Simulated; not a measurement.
rock salt YN, (110) cell, strained to CdO (held in plane at the lattice of CdO): strain -2.82 and -2.81 % in plane, +1.51 % along the normal after relaxing.

```yaml
crystal:
  lattice:
    - [3.37113, 0.00000, 0.00000]
    - [0.00000, 4.76818, 0.00000]
    - [0.00000, 0.00000, 3.52160]
  atoms:
    - { symbol: Y, position: [0.00000, 0.00000, 0.00000] }
    - { symbol: N, position: [0.00000, 0.50000, 0.00000] }
    - { symbol: Y, position: [0.50000, 0.50000, 0.50000] }
    - { symbol: N, position: [0.50000, 0.00000, 0.50000] }
```

Levels used, each named beside its values: PBE (plane waves to 420 eV, PAW); r2SCAN (plane waves to 500 eV, PAW); PBE with spin-orbit coupling (plane waves to 420 eV, PAW); HSE06 (plane waves to 420 eV, PAW); HSE06 with spin-orbit coupling (plane waves to 420 eV, PAW). Geometries and values that name no level are of the first. Values not marked SOC have no spin–orbit coupling; PBE gaps are too small against experiment. Its k-point mesh 9×7×9, Fermi–Dirac width 0.01 eV. HSE06 ran on meshes of its own (6×4×6, 5×4×5); its edges and gaps are taken over the mesh and over extra points off it, mostly where PBE has its edges.

All levels ran on one geometry.

| level | mesh | gap (eV) | valence edge over the mean potential (eV) | conduction edge (eV) |
|---|---|---|---|---|
| PBE | 9×7×9 | under 0.05 | – | – |
| r2SCAN | 9×7×9 | 0.39 | 7.46 | 7.85 |
| HSE06 | 6×4×6 | 0.90 | 6.97 | 7.88 |
| PBE+SOC | 9×7×9 | under 0.05 | – | – |
| HSE06+SOC | 5×4×5 | 0.89 | 6.99 | 7.88 |
